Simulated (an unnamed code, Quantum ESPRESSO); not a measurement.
A Quantum ESPRESSO input for a self-consistent single point of Mg₃Sc (Pm-3m, 4 atoms in the cell) (DFT, PBEsol, plane waves, PseudoDojo standard norm-conserving (PBESOL) pseudopotentials):

```fortran
&CONTROL
    calculation = 'scf',
    prefix = 'Mg3Sc',
    outdir = './out',
    pseudo_dir = './',
    verbosity = 'high',
    tprnfor = .true.,
    tstress = .true.,
/
&SYSTEM
    ibrav = 1,
    celldm(1) = 8.5661417510,
    nat = 4,
    ntyp = 2,
    ecutwfc = 85,
    occupations = 'smearing',
    smearing = 'fermi-dirac',
    degauss = 0.0036749,
/
&ELECTRONS
    conv_thr = 1.0d-10,
    mixing_beta = 0.7,
/
ATOMIC_SPECIES
Mg    24.3050  Mg.upf
Sc    44.9559  Sc.upf
ATOMIC_POSITIONS {angstrom}
Mg    2.2665035000    2.2665035000    0.0000000000
Mg    0.0000000000    2.2665035000    2.2665035000
Mg    2.2665035000    0.0000000000    2.2665035000
Sc    0.0000000000    0.0000000000    0.0000000000
K_POINTS {automatic}
10 10 10  0 0 0
```

**Question.** Translate this input to the unnamed code.

**Answer.** One input that does it (others would too):

Unnamed-code input:
```yaml
crystal:
  lattice:
    - [4.533007, 0.000000, 0.000000]
    - [0.000000, 4.533007, 0.000000]
    - [0.000000, 0.000000, 4.533007]
  atoms:
    - { symbol: Mg, position: [0.500000, 0.500000, 0.000000] }
    - { symbol: Mg, position: [0.000000, 0.500000, 0.500000] }
    - { symbol: Mg, position: [0.500000, 0.000000, 0.500000] }
    - { symbol: Sc, position: [0.000000, 0.000000, 0.000000] }
kpoints:
  mp_grid: { grid: [10, 10, 10] }
hamiltonian:
  xc: pbesol
  pseudopotentials: { paw: { folder: ./paw }, kind: paw }
scf:
  occupations: { method: fermi_dirac, width: 0.05 }
output:
  forces: true
  eigenvalues: true
  stress: true
```

Basis, cutoffs, solver keys and any potentials are the target program's own. This input uses DFT, PBEsol, plane waves, PAW files made with PBE. Both were run: pressure -1.48 GPa in Quantum ESPRESSO and -1.51 in the unnamed code. The unnamed code's pressure is the one without its finite-basis correction.

On Quantum ESPRESSO: the starting cell comes from a database of computed structures (which also holds hypothetical and non-ambient phases and stackings), without a prior relaxation at this level. Its lattice was rescaled by a random factor within 2.5 % of one. For this run, on top of that: lattice scaled by 0.98.

On the unnamed code: the starting cell comes from a database of computed structures (which also holds hypothetical and non-ambient phases and stackings), without a prior relaxation at this level. Its lattice was rescaled by a random factor within 2.5 % of one. For this run, on top of that: lattice scaled by 0.98.
